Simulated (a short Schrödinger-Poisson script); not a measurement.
System: symmetric double-gate stack, ZrO2 on p-type Ge(111), at 77 K.

| layer | material | thickness (nm) | Na (cm⁻³) |
|---|---|---|---|
| 1 | ZrO2 | 9.6 | - |
| 2 | Ge | 2 | 4e15 |
| 3 | ZrO2 | 9.6 | - |

Constants are typed, rounded textbook-type inputs, not results; the design itself was drawn at random and stands for no fabricated device. ZrO2: permittivity 25, conduction-band edge (eV) 1.4, gap (eV) 5.7, electron mass (mₑ) 0.3. Ge: permittivity 16, conduction-band edge (eV) 0, gap (eV) 0.664, Nv at 300 K (cm⁻³) 6e18.

Channel valleys (confinement mass, in-plane density-of-states mass, number): L1 1.59, 0.08, 1; L3 0.09, 0.34, 3. At the gates, both at one voltage, the conduction-band edge of layer 1 lies 1.61 eV − eVg above the Fermi level of the channel. Gaps are held at their typed values at every temperature. Mesh 0.03 nm at interfaces.

Solved with a short Schrödinger-Poisson script written for these runs: 1D Poisson equation in equilibrium, electrons classical, Fermi-Dirac, parabolic valleys, classical holes, full ionisation, no traps, pinning or gate leakage.

The same stack at other levels of the model or other numerical settings:

```tsv
run	sheet density of all electrons at Vg = 0.9 V (cm⁻²)	sheet density of all electrons at Vg = 0.3 V (cm⁻²)	capacitance of both gates at Vg = 0.9 V (μF/cm²)	rough cost against the base
base	1.55e13	1.72e12	3.84	about 1
electrons treated as classical, Boltzmann	1.86e13	2.09e12	4.51	0.3
electrons treated as quantum, Hartree	1.03e13	4.67e11	3.06	2
mesh six times as coarse	1.53e13	1.69e12	3.79	0.4
```

The classical rows ignore confinement, and Boltzmann statistics overrate the density once the band edge passes the Fermi level.

Only the L valleys are kept; under strong confinement the Δ valleys of Ge fill too.
